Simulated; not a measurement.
A structure of (Zr,Sn)O2 alloy cell SnZrO4 (ordered; built from the polar orthorhombic Pca2_1 form, but here distorted to monoclinic Pc) off equilibrium:

```xyz
24
Lattice="5.8171 0.0000 0.0000 0.0000 9.9047 -0.1168 0.0000 -0.0704 5.3178" Properties=species:S:1:pos:R:3 pbc="T T T"
Zr     3.3566     3.6922     1.5223
Zr     3.3566     8.6441     1.4639
Zr     5.3690     3.6570     4.1812
Zr     5.3690     8.6089     4.1227
Sn     2.4055     1.1818     4.2106
Sn     2.4055     6.1342     4.1522
Sn     0.5031     1.2170     1.5517
Sn     0.5031     6.1693     1.4933
O      5.0070     4.8269     0.6267
O      5.0070     9.7795     0.5684
O      3.7187     4.7917     3.2856
O      3.7186     9.7443     3.2273
O      0.8218     0.0831     3.3018
O      0.8217     5.0352     3.2434
O      2.0868     0.1183     0.6429
O      2.0869     5.0704     0.5845
O      2.0812     2.3224     2.4658
O      2.0814     7.2748     2.4074
O      0.8273     2.3576    -0.1930
O      0.8271     7.3100    -0.2515
O      3.7208     2.5912    -0.2418
O      3.7207     7.5438    -0.3002
O      5.0048     2.5560     2.4171
O      5.0049     7.5086     2.3587
```

Level of theory: PBE (plane waves to 420 eV, PAW). Spin–orbit coupling is left out. Its k-point mesh 4×2×4, Fermi–Dirac width 0.01 eV.

Task: What forces act on the atoms (eV/Å, in the order given), and what is the pressure?

Result: 
```json
[
 {"atom": "Zr1", "Fx": "-0.042", "Fy": "-0.011", "Fz": "-0.002"},
 {"atom": "Zr2", "Fx": "-0.042", "Fy": "0.014", "Fz": "-0.001"},
 {"atom": "Zr3", "Fx": "0.042", "Fy": "-0.011", "Fz": "-0.002"},
 {"atom": "Zr4", "Fx": "0.042", "Fy": "0.014", "Fz": "-0.001"},
 {"atom": "Sn5", "Fx": "0.194", "Fy": "0.003", "Fz": "0.000"},
 {"atom": "Sn6", "Fx": "0.194", "Fy": "0.003", "Fz": "0.000"},
 {"atom": "Sn7", "Fx": "-0.194", "Fy": "0.003", "Fz": "0.000"},
 {"atom": "Sn8", "Fx": "-0.194", "Fy": "0.003", "Fz": "0.000"},
 {"atom": "O9", "Fx": "-0.058", "Fy": "-0.175", "Fz": "-0.074"},
 {"atom": "O10", "Fx": "-0.061", "Fy": "-0.184", "Fz": "-0.078"},
 {"atom": "O11", "Fx": "0.058", "Fy": "-0.175", "Fz": "-0.074"},
 {"atom": "O12", "Fx": "0.061", "Fy": "-0.184", "Fz": "-0.078"},
 {"atom": "O13", "Fx": "-0.165", "Fy": "-0.125", "Fz": "-0.051"},
 {"atom": "O14", "Fx": "-0.160", "Fy": "-0.116", "Fz": "-0.055"},
 {"atom": "O15", "Fx": "0.165", "Fy": "-0.125", "Fz": "-0.051"},
 {"atom": "O16", "Fx": "0.160", "Fy": "-0.116", "Fz": "-0.055"},
 {"atom": "O17", "Fx": "0.176", "Fy": "0.104", "Fz": "0.042"},
 {"atom": "O18", "Fx": "0.171", "Fy": "0.097", "Fz": "0.045"},
 {"atom": "O19", "Fx": "-0.176", "Fy": "0.104", "Fz": "0.042"},
 {"atom": "O20", "Fx": "-0.171", "Fy": "0.097", "Fz": "0.045"},
 {"atom": "O21", "Fx": "0.069", "Fy": "0.200", "Fz": "0.089"},
 {"atom": "O22", "Fx": "0.067", "Fy": "0.192", "Fz": "0.086"},
 {"atom": "O23", "Fx": "-0.069", "Fy": "0.200", "Fz": "0.089"},
 {"atom": "O24", "Fx": "-0.067", "Fy": "0.192", "Fz": "0.086"}
]
```

Pressure: -2.59 GPa.
